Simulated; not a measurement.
**Sc, response to strain**

Start from Sc in the hcp (Mg type) structure (space group P6_3/mmc, No. 194; a = 3.275 Å, c = 5.105 Å; relaxed with 0.1 eV smearing). Axes: x lies along a and z along c of the hexagonal cell.

Strains are applied to the cell and any free atomic positions relax.

All numbers come from PBEsol, without spin-orbit coupling.

Candidates:
(a) uniaxial strain ε_xx = −1.00 %
(b) uniaxial strain ε_xx = −2.50 %
(c) uniaxial strain ε_xx = +2.00 %
(d) uniaxial strain ε_xx = +1.50 %
(e) uniaxial strain ε_xx = −3.00 %

Notes on the quantities. energy relative to the base: free energy F.

Question: Order them by energy relative to the base, highest first.

Answer: (e) uniaxial strain ε_xx = −3.00 % (+7.3 meV/atom), (b) uniaxial strain ε_xx = −2.50 % (+5.1 meV/atom), (c) uniaxial strain ε_xx = +2.00 % (+3.0 meV/atom), (d) uniaxial strain ε_xx = +1.50 % (+1.7 meV/atom), (a) uniaxial strain ε_xx = −1.00 % (+0.8 meV/atom)

Whether these cells are dynamically stable was not tested. The final runs are not spin-polarised.
